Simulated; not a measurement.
Data:

```
CELL_PARAMETERS angstrom
      3.28036     0.00000     0.00000
      0.00000     3.28036     0.00000
      1.64018    -1.64018     2.25716
ATOMIC_POSITIONS crystal
  Hf 0.00000 0.00000 0.00000
  N  0.50000 0.50000 0.00000
```

No spin polarisation.

Level of theory: PBE/PAW, no SOC. Settings: 22×22×22 k-points, 0.1 eV Fermi–Dirac smearing.

### Question
What is the computed band gap?

### Answer
Zero.

### Question
What is the computed space group?

### Answer
I4/mmm (No. 139).

### Question
Estimate the mean in-plane stress (compression positive).

### Answer
-11.2 GPa.

The cells carry an imposed strain or load. Whether these cells are dynamically stable was not tested. All final runs are without spin polarisation. The cell was made from HfN in the rock salt structure (space group Fm-3m, No. 225) by this change: biaxial strain +2.00 %, plane normal [001], relaxed out of plane.
